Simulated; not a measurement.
Take K2S in the anti-fluorite structure (space group Fm-3m, No. 225; a = 7.4621 Å) as the base. Axes: x, y, z lie along the cube axes.

Computed with PBE/PAW, without spin-orbit coupling.

Base values:

The volume per atom is 34.63 Å³. The band gap comes out as 2.32 eV.

It is then changed as follows: tensile biaxial strain of 1.11 % in the plane normal to [110], as in epitaxy on a mismatched substrate; the out-of-plane cell vector and the atoms relax.

Q: What happens to the volume per atom and band gap?

A: The volume per atom goes up by 0.478 Å³ (34.63 Å³ → 35.10 Å³); the band gap falls by 0.06 eV (2.32 eV → 2.26 eV).

A biaxial case was relaxed in a doubled cell and then solved in the primitive one. Stability against distortions was not tested.
